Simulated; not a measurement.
## HgSe: response to strain

Consider HgSe in the zinc blende structure (space group F-43m, No. 216).

```yaml
crystal:
  lattice:
    - [0.00000, 3.12999, 3.12999]
    - [3.12999, 0.00000, 3.12999]
    - [3.12999, 3.12999, 0.00000]
  atoms:
    - { symbol: Hg, position: [0.00000, 0.00000, 0.00000] }
    - { symbol: Se, position: [0.75000, 0.75000, 0.75000] }
```

Cartesian axes are those of the cell as printed.

Strains are applied to the cell and any free atomic positions relax.

Calculations: DFT with PBE, PAW potentials and a 420 eV plane-wave cutoff, no SOC.

Notes on the quantities. energy relative to the base: free energy F.

| case | energy relative to the base | volume per atom |
|---|---|---|
| base | 0 meV/atom | 30.66 Å³ |
| tensor shear ε_xy = +1.71 % | +2.4 meV/atom | 30.66 Å³ |
| tensor shear ε_xy = +2.00 % | ___ | 30.65 Å³ |
| tensor shear ε_xy = +1.14 % | ___ | 30.66 Å³ |
| tensor shear ε_xy = +0.86 % | +0.6 meV/atom | 30.66 Å³ |
| tensor shear ε_xy = +0.57 % | +0.3 meV/atom | 30.66 Å³ |
| tensor shear ε_xy = +0.29 % | +0.1 meV/atom | 30.66 Å³ |
| tensor shear ε_xy = +1.43 % | +1.7 meV/atom | 30.66 Å³ |

**Question.** Some entries are withheld; estimate them.

**Answer.** 
- tensor shear ε_xy = +2.00 %, energy relative to the base: +3.3 meV/atom
- tensor shear ε_xy = +1.14 %, energy relative to the base: +1.1 meV/atom

No phonon test of stability was made. The final runs are not spin-polarised.
